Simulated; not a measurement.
Consider the following.

```yaml
crystal:
  lattice:
    - [3.14956, 0.00000, 0.00000]
    - [-1.57478, 2.72760, 0.00000]
    - [0.00000, 0.00000, 13.22715]
  atoms:
    - { symbol: S, position: [0.00000, 0.00000, 0.13156] }
    - { symbol: Mo, position: [0.66667, 0.33333, 0.25000] }
    - { symbol: S, position: [0.00000, 0.00000, 0.36844] }
    - { symbol: S, position: [0.00000, 0.00000, 0.63156] }
    - { symbol: Mo, position: [0.33333, 0.66667, 0.75000] }
    - { symbol: S, position: [0.00000, 0.00000, 0.86844] }
```

A single point on MoS2 with a change (two layers a cell, second turned by 180° and shifted by a/√3 one way, start P6_3/mmc), its geometry relaxed with PBE-D3(BJ).

Level of theory: PBE, with spin-orbit coupling. Γ-centred 12×12×3 mesh, Fermi–Dirac width 0.05 eV.

Problem. Predict the valence-band top at Γ (three highest Kramers pairs, from the VBM).

Solution. 0.00, -0.96, -1.48 eV.

Problem. Predict the width of the top valence band.

Solution. 1.40 eV.

Single points use the geometry relaxed with PBE-D3(BJ). The levels and masses belong to the bands next to the band gap. Stability against distortions was not tested. The cell was made from MoS2 in the 3R-MoS2 type structure (space group R3m, No. 160; layered, stacked along the Cartesian z axis) by this change: the layers are restacked (two layers a cell, second turned by 180° and shifted by a/√3 one way, start P6_3/mmc; a/√3 is a third of the long diagonal of a hexagonal layer's cell, and shifts in brackets are in units of the in-plane vectors) and relaxed.
